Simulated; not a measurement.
Start from InN in the zinc blende structure (space group F-43m, No. 216; a = 5.049 Å).

The other end (x = 1) is GaN in the zinc blende structure (space group F-43m, No. 216): 11.76 Å³/atom, gap 1.54 eV; this end may not be an ambient phase.

Calculations: DFT with PBE, PAW potentials and a 420 eV plane-wave cutoff, no spin-orbit coupling.

It is then changed as follows: a fraction x = 0.25 of the In sites is given to Ga, ordered in a cell of 8 atoms (starting symmetry Cm) and fully relaxed.

Starting cell:

```
In3GaN4
1.0
    0.00000    -2.46661    -2.46661
   -2.46661    -2.46661     4.93322
   -4.93322     2.46661    -2.46661
N Ga In
4 1 3
Direct
  0.31250   0.62500   0.43750
  0.81250   0.62500   0.93750
  0.06250   0.12500   0.68750
  0.56250   0.12500   0.18750
  0.00000   0.00000   0.00000
  0.50000   0.00000   0.50000
  0.75000   0.50000   0.25000
  0.25000   0.50000   0.75000
```

Task: What happens to the mixing energy, deviation of the volume from the linear and mean first-shell distances?

Result: The mixing energy comes out as +0.03 eV/atom (to 0.01 eV only: unlike meshes or grids); the deviation of the volume from the linear (Vegard-type) interpolation comes out as -0.5 %; the mean first-shell distances comes out as In–N 2.175 Å (end compound 2.186 Å), Ga–N 2.015 Å (end compound 1.970 Å).

These are small ordered cells, not random alloys; other orderings at the same x differ. Stability against distortions was not tested. The final runs are not spin-polarised. This is not the structure that InN has at room temperature and ambient pressure. This is not the structure that GaN has at room temperature and ambient pressure. A zero or small gap of In3GaN4 and InN can be the functional's error rather than a property of the material.
